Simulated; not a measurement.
Consider a 32-atom cell of Zn(S,Se) started in the zinc blende structure, site fractions S 0.375, Se 0.625, short-range order -0.07 in the first shell of the mixed sites (0 is random, a negative value favours unlike neighbours), space group R3 at the end, an ordered arrangement that its symmetry holds. Its start:

```xyz
32
Lattice="-5.6332 5.6332 5.6332 5.6332 -5.6332 5.6332 5.6332 5.6332 -5.6332" Properties=species:S:1:pos:R:3 pbc="T T T"
Zn     5.6923     2.8767    -2.7547
Zn     5.6950    -0.0591    -0.0601
Zn     5.6951    -2.7718     2.8620
Zn     2.7565     5.5713    -2.7575
Zn     0.0568     0.0692     0.0698
Zn     2.7014     2.8071    -0.0002
Zn     2.7622     0.0653     2.8656
Zn     5.5640     2.7468     2.8733
Zn     2.8164    -2.7014     5.6427
Zn    -0.0653     5.5842    -0.0544
Zn     0.0490     2.8710     2.7513
Zn     2.7718     5.5878     2.8785
Zn     0.0454    -0.0619     5.5884
Zn     2.8261     2.8168     5.5180
Zn    -2.7468     5.5764     2.7474
Zn    -2.8046     2.8046     5.6452
S      1.4458    -1.3765     4.2190
Se     7.0471     1.4145     1.4049
S      1.3765     4.2307    -1.3708
Se    -1.3665     1.4147     4.1787
S      1.4142     1.4377     1.4463
Se     4.1917     4.1958     1.4025
S      4.1955     1.3703     4.2308
Se    -4.2307     4.2307     4.2191
S     -1.3703     4.2190     1.3789
Se     1.3621     6.9997     1.4019
S      1.4024     4.1874     4.1931
Se     4.2191    -4.1917     4.2540
Se     1.4374     1.4141     7.0083
Se     4.2214     4.2192    -4.2311
Se     4.2187     1.4117    -1.4026
Se     4.2185    -1.3621     1.4501
```

The mixing enthalpy is taken against the end members in the zinc blende type, relaxed in the same cell and mesh.

These are PBE (plane waves to 420 eV, PAW) values and carry that method's errors. Spin–orbit coupling is left out; PBE gaps are too small against experiment. Its k-point mesh 3×3×3, Fermi–Dirac width 0.01 eV.

| end member | weight | volume per atom (Å³) | PBE gap (eV) |
|---|---|---|---|
| ZnS | 0.375 | 20.19 | 2.01 |
| ZnSe | 0.625 | 23.56 | 1.15 |

### Question
Predict the alloy's volume, bond lengths, mixing enthalpy and gap.

### Answer
volume per atom: 22.22 Å³
Se–Zn bonds: 2.472 Å on average, from 2.462 to 2.486 (40)
S–Zn bonds: 2.376 Å on average, from 2.363 to 2.388 (24)
mixing enthalpy per site of the mixed sublattice: 15 meV
departure of the mean lattice parameter from Vegard's line: under 0.15 %, inside the noise of the relaxations
PBE gap over the mesh and listed points off it: 1.38 eV
gap bowing from this cell (PBE): 0.4 eV
